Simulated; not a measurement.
The reference is Cr in the bcc (W type) structure (space group Im-3m, No. 229; non-magnetic).

```yaml
crystal:
  lattice:
    - [-1.40716, 1.40716, 1.40716]
    - [1.40716, -1.40716, 1.40716]
    - [1.40716, 1.40716, -1.40716]
  atoms:
    - { symbol: Cr, position: [0.00000, 0.00000, 0.00000] }
```

The other end (x = 1) is Fe in the bcc (W type) structure (space group Im-3m, No. 229; ferromagnetic): 10.82 Å³/atom, gap zero.

Calculations: Kohn–Sham DFT with the PBEsol functional, run with PAW and 420 eV plane waves, no SOC, earlier PAW set.

Before the change:

```
Quantity                    Value
-------------------  ------------
Magnetic state       non-magnetic
Largest site moment       0.00 μB
Volume per atom          11.15 Å³
```

Perturbation: Fe replaces 50.0 % of the Cr, ordered in a cell of 4 atoms (starting symmetry Imma) and fully relaxed.

Starting cell:

```xyz
4
Lattice="0.0000 0.0000 -2.8006 -2.8006 2.8006 0.0000 4.2009 1.4003 1.4003" Properties=species:S:1:pos:R:3 pbc="T T T"
Cr     0.0000     0.0000     0.0000
Fe    -1.4003     1.4003    -1.4003
Cr     0.0000     2.8006     0.0000
Fe     1.4003     1.4003    -1.4003
```

Task: What happens to the magnetic state?

Result: The magnetic state goes from non-magnetic to ferromagnetic.

Task: Predict the new mixing energy.

Result: The mixing energy comes out as +0.13 eV/atom (to 0.01 eV only: unlike meshes or grids).

Task: How does this affect the largest site moment?

Result: The largest site moment goes from zero to 1.70 μB.

Task: Predict the new volume per atom.

Result: The volume per atom drops by 0.223 Å³ (11.15 Å³ → 10.92 Å³).

Other magnetic orders, which the real material may have, were not ruled out. These are small ordered cells, not random alloys; other orderings at the same x differ. No phonon test of stability was made. Seeded moments were not kept for the base. Spin-polarised in the final run: CrFe and Fe; the other runs are not. Real Cr is antiferromagnetic at low temperature and ambient pressure, an order that this cell doesn't hold.
